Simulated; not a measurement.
Consider KNbO3 (space group P4mm, No. 99; a = 3.9753 Å, c = 4.1075 Å).

All numbers come from r2SCAN (plane waves to 500 eV, PAW, no spin-orbit coupling).

One change was made to it. Results:

```
quantity                          base    after
-----------------------------  -------  -------
smallest direct gap            2.90 eV  2.88 eV
shortest interatomic distance  1.845 Å  1.885 Å
width of the top valence band  1.43 eV  1.22 eV
band gap                       2.00 eV  2.12 eV
c/a ratio                        1.033    1.005
```

Q: Name the change that was made.
(A) pressure 2.1 GPa
(B) pressure −2 GPa
(C) pressure 0.9 GPa
(D) pressure 15 GPa

A: D, pressure 15 GPa. For comparison, the band gap in the other runs: pressure 0.9 GPa gives 2.01 eV; pressure 2.1 GPa gives 2.02 eV; pressure −2 GPa gives 1.99 eV.

Load acts through the strain it causes; cell and atoms are relaxed under it. Stability against distortions was not tested. Competing high-pressure phases were not computed. This is not the structure that KNbO3 has at room temperature and ambient pressure.

The program is a quantum-chemistry and plane-wave code.
